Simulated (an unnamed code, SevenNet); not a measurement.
GeS2 (I-42d, No. 122, 6 atoms in the primitive cell; a and c are those of the conventional body-centred cell, which holds twice as many; start mp-7582): properties by level of theory

```json
[
 {"level (code)": "SevenNet-l3i5", "equilibrium lattice constant a (Å)": "5.759", "c axis length (Å)": "9.170"},
 {"level (code)": "LDA (unnamed code)", "equilibrium lattice constant a (Å)": "5.371", "c axis length (Å)": "9.158"},
 {"level (code)": "PBE (unnamed code)", "equilibrium lattice constant a (Å)": "5.802", "c axis length (Å)": "9.098"},
 {"level (code)": "PBE-D4 (unnamed code)", "equilibrium lattice constant a (Å)": "5.430", "c axis length (Å)": "9.317"}
]
```

Caveats: the relaxation could not lower the start's symmetry, so the cell can be a saddle point above a distorted one (SevenNet-l3i5, LDA, PBE, PBE-D4). The unnamed code's density-functional and Hartree–Fock values are scalar-relativistic unless marked +SOC, with PAW data made under PBE.

Computed values are for the static lattice.

A start named mp-… is a Materials Project structure, which need not be a measured phase.

The unnamed code is a quantum-chemistry and plane-wave program.
